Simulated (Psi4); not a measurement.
Psi4 1.11, unrestricted B3LYP/def2-svp: Co(OMe)(SH)(OH2)2 (C[O][Co](<-[OH2])(<-[OH2])[SH]), charge 0, multiplicity 4, 14 atoms. The geometry is a generated start, not checked to be a minimum at this level.

```yaml
task: energy
method: b3lyp
basis: def2-svp
memory: 32 GB
maxiter: 100
keys_of_the_molecule_block: symmetry c1
scf_type: df (default)
diis_max_vecs: 10 (default)
e_convergence: 1e-06 (default)
d_convergence: 1e-06 (default)
dft_radial_points: 75 (default)
dft_spherical_points: 302 (default)
basis_functions: 145
grid_points: 301979
```

Machine: one whole node, AMD EPYC (Zen 5), 96 cores on 1 socket, no SMT, 12 L3 cache groups.

Wall times, medians of two to five repeats, each run alone on the node (launch to exit). Unless noted, each process is bound to its own block of adjacent cores. The times hold for this build (conda-forge: OpenMP (LLVM), MKL, Libint2). Scratch files lie in a memory file system.

All on 16 threads. The settings tried:
- guess = sadno, scf_initial_accelerator = adiis (default)
- guess = core, scf_initial_accelerator = adiis (default)
- guess = modhuckel, scf_initial_accelerator = adiis (default)
- guess = sap, scf_initial_accelerator = adiis (default)
- guess = gwh, scf_initial_accelerator = adiis (default)
- guess = auto, which took SAD (default), scf_initial_accelerator = none
- guess = huckel, scf_initial_accelerator = adiis (default)
- guess = auto, which took SAD (default), scf_initial_accelerator = adiis (default)
- guess = sapgau, scf_initial_accelerator = adiis (default)

Q: Which setting needs the fewest SCF iterations, and is it also the fastest?

A: Fewest SCF iterations, with those close behind: guess = sap, scf_initial_accelerator = adiis (default) (28); guess = gwh, scf_initial_accelerator = adiis (default) (30). Shortest time: guess = sap, scf_initial_accelerator = adiis (default), 5.8 s; level within 8 % or the scatter of repeats: guess = gwh, scf_initial_accelerator = adiis (default). No convergence: guess = sapgau, scf_initial_accelerator = adiis (default) (without SCF convergence in 100 iterations); guess = auto, which took SAD (default), scf_initial_accelerator = none (without SCF convergence in 100 iterations). In the base run the program took: store of the fitted integrals Core.

```
setting                                                                            SCF iterations  JK calls (those of a Hückel guess's atoms included)      wall time
---------------------------------------------------------------------------------  --------------  ---------------------------------------------------  -------------
guess = sap, scf_initial_accelerator = adiis (default)                                         28                                                   28          5.8 s
guess = gwh, scf_initial_accelerator = adiis (default)                                         30                                                   30          5.9 s
guess = core, scf_initial_accelerator = adiis (default)                                        32                                                   32          6.2 s
guess = auto, which took SAD (default), scf_initial_accelerator = adiis (default)              43                                                   44          8.6 s
guess = sadno, scf_initial_accelerator = adiis (default)                                       54                                                   54           10 s
guess = huckel, scf_initial_accelerator = adiis (default)                                      57                                                   87           11 s
guess = modhuckel, scf_initial_accelerator = adiis (default)                                   60                                                   90           11 s
guess = sapgau, scf_initial_accelerator = adiis (default)                                     100                                                  100  not converged
guess = auto, which took SAD (default), scf_initial_accelerator = none                        100                                                  101  not converged
```

10 planned settings were not run, for want of time.
